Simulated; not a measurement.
The starting structures come from a database of crystals and need not be the phases stable at ambient conditions.

 Where the default PAW files enter, the runs use the earlier of the program's two default sets.

Crystal: LaOF (P4/nmm, not sure to be the ambient phase, 6 atoms a cell, 16.0 Å³ an atom); both levels run on this one cell.

Complex bands along the normal of (001) by the program (plane waves, PAW, no spin-orbit coupling). r2SCAN gives a gap of 5.07 eV and a slowest mid-gap decay of 0.537 1/Å.

Question: What does PBE give on the same cell, and what does that do to the current through 2 nm?

Answer: Gap 4.62 eV, κ = 0.516 1/Å. The mid-gap transmission through 2 nm changes by exp(2 × 20 × (0.537 − 0.516)) = a factor of 2.3 against r2SCAN.

The program is an electronic-structure code.
